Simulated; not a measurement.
Subject: the formation energy of MoPt (P4/mmm) from the elements. Reaction: Pt (fcc) + Mo (bcc) → MoPt (P4/mmm). A negative value means that the right-hand side lies lower. The value is per atom of the solid.

MoPt (P4/mmm), 2 atoms in the cell; this is a structure built by hand that this text hasn't matched to a measured one; spin state with PBE: run without spin, k-point mesh 18×18×12 on the run's own vectors.
```
CELL_PARAMETERS angstrom
      2.73083     0.00000     0.00000
      0.00000     2.73083     0.00000
      0.00000     0.00000     4.13423
ATOMIC_POSITIONS crystal
  Pt 0.00000 0.00000 0.00000
  Mo 0.50000 0.50000 0.50000
```

Pt (fcc, Fm-3m), 1 atom in the cell, k-point mesh 26×26×26 on the run's own vectors. Conventional cell: a = 3.972 Å, b = 3.972 Å, c = 3.972 Å, α = 90.00°, β = 90.00°, γ = 90.00°.

Mo (bcc, Im-3m), 1 atom in the cell; spin state with PBE: run without spin, k-point mesh 26×26×26 on the run's own vectors. Conventional cell: a = 3.161 Å, b = 3.161 Å, c = 3.161 Å, α = 90.00°, β = 90.00°, γ = 90.00°.

Plane-wave PAW calculations with the program, its default PAW set, cutoff 500 eV. The structures are at rest with PBE; other levels are single points on them. Neutral cells; Fermi-Dirac smearing of at most 0.10 eV in the solids, energies taken to zero width. The lattices are those relaxed with PBE, so at other levels the solids can be strained. A dispersion term (D3(BJ), or D4 for r2SCAN) was computed beside these levels and is taken off wherever the name lacks it. No zero-point or thermal terms. Spin-orbit coupling is left out.

**Question.** What is the computed value (r2SCAN)?

**Answer.** -0.28 eV/atom, for Pt (fcc) + Mo (bcc) → MoPt (P4/mmm).
